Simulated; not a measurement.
A self-consistent single point of Ba3ZnN2O (P4/mmm, 7 atoms in the cell) with the unnamed code.

Method of the run: PBEsol with spin-orbit coupling, PAW files made with PBE (plane waves; the unnamed code).

```xyz
7
Lattice="4.0908 0.0000 0.0000 0.0000 4.0908 0.0000 0.0000 0.0000 9.1609" Properties=species:S:1:pos:R:3 pbc="T T T"
Ba     0.0000     0.0000     1.9960
Ba     0.0000     0.0000     7.1649
Ba     2.0454     2.0454     4.5804
Zn     2.0454     2.0454     0.0000
N      2.0454     2.0454     7.3336
N      2.0454     2.0454     1.8272
O      0.0000     0.0000     4.5804
```

Reference input (self-consistent single point, DFT, PBEsol, plane waves, PAW files made with PBE): kpoints.mp_grid.grid = 6 6 3; hamiltonian.xc = pbesol; hamiltonian.pseudopotentials = {kind: paw} (the program's default PAW files); scf.occupations.method = fermi_dirac; scf.occupations.width = 0.0015 Ry. This run's input differs from it in these lines:

Unnamed-code input:
```diff
@@ -18,3 +18,6 @@
   xc: pbesol
-  pseudopotentials: { paw: { folder: ./paw }, kind: paw }
+  pseudopotentials: { paw: { folder: ./paw }, kind: paw_fr }
+magnetization:
+  noncollinear: true
+  spin_orbit: true
 scf:
```

Log, with long lists cut:

```
SCF iter   1: F=—  HF=-22209.806068 eV  |F-HF|=—  |Δ(HF+E_count)|=         —  Δρ=1.06e-1  dr2=1.99e1  dr2_m=0.00e0 (ungated)  ethr=3.10e-3  |M|=0.00e0 ∫|m|=0.00e0 μB  |m|>n=0.0e0 m-floor=0.0e0 τ_xc=0.0e0  β_m=0.30  ⟨swp⟩=10.1  Hψ=4203  notcnv=0  defer=6
all-band conjugate gradients solve this SCF's bands
preconditioner: auto → Resta (q_TF=auto, 2.320 Å⁻¹)
   [... lines left out ...]
SCF iter  11: F=—  HF=-22206.275193 eV  |F-HF|=—  |Δ(HF+E_count)|=   3.60e-7  Δρ=1.83e-5  dr2=5.56e-7  dr2_m=0.00e0 (ungated)  ethr=5.52e-9  |M|=0.00e0 ∫|m|=0.00e0 μB  |m|>n=0.0e0 m-floor=0.0e0 τ_xc=0.0e0  β_m=0.92  ⟨swp⟩=2.0  Hψ=1082  notcnv=0  defer=138
SCF iter  12: F=-22206.275193 eV  HF=-22206.275193 eV  |F-HF|=1.18e-9  |Δ(HF+E_count)|=   2.67e-8  Δρ=2.68e-6  dr2=1.76e-8  dr2_m=0.00e0 (ungated)  ethr=1.72e-10  |M|=0.00e0 ∫|m|=0.00e0 μB  |m|>n=0.0e0 m-floor=0.0e0 τ_xc=0.0e0  ⟨swp⟩=13.2  Hψ=3472  notcnv=0
SCF 1 converged in 12 iterations: F = -22206.275193 eV  dr2 = 1.76e-8
Magnetization: |M| = 0.0000 μB,  M = (+0.0000, +0.0000, +0.0000) μB
Absolute magnetization: 0.0000 μB (∫|m|)
  site 0: m = (+0.0000, +0.0000, +0.0000) μB, |m| = 0.0000 μB  (R = 1.07 Å)
  site 1: m = (+0.0000, +0.0000, +0.0000) μB, |m| = 0.0000 μB  (R = 1.07 Å)
  site 2: m = (+0.0000, +0.0000, +0.0000) μB, |m| = 0.0000 μB  (R = 1.14 Å)
  site 3: m = (+0.0000, +0.0000, +0.0000) μB, |m| = 0.0000 μB  (R = 0.75 Å)
  site 4: m = (+0.0000, +0.0000, +0.0000) μB, |m| = 0.0000 μB  (R = 0.75 Å)
  site 5: m = (+0.0000, +0.0000, +0.0000) μB, |m| = 0.0000 μB  (R = 0.75 Å)
  site 6: m = (+0.0000, +0.0000, +0.0000) μB, |m| = 0.0000 μB  (R = 1.07 Å)
Free energy (F): -22206.275193 eV
Internal energy: -22206.275193 eV  (E = F + TS)
E sigma→0 (E₀):  -22206.275193 eV
   [... lines left out ...]
Fermi energy:    9.282145 eV
   [... lines left out ...]
  atom   7  O      0.00000000     0.00000000     0.00000000
--- Stress (GPa, compression-positive) ---
       -1.384647       0.000000       0.000000
        0.000000      -1.384647       0.000000
        0.000000       0.000000      -2.004562
  P = ⅓ Tr σ = -1.5913 GPa (-15.913 kbar)
  The stress holds the Pulay correction. Without it, at fixed plane waves, as pw.x and ABINIT print it: P = -1.7523 GPa
```

The run converged in 12 iterations. Against the reference run the pressure hardly changes (-1.56 to -1.59 GPa) and the largest force stays at 0.089 eV/Å.

The starting cell comes from a database of computed structures (which also holds hypothetical and non-ambient phases and stackings), without a prior relaxation at this level. Its lattice was rescaled by a random factor within 2.5 % of one. The unnamed code's pressure includes its estimate of the finite-basis (Pulay) stress. A gap is left out here, as mesh or smearing make it unsure.

Cost on one core of a shared machine: roughly 40 s.
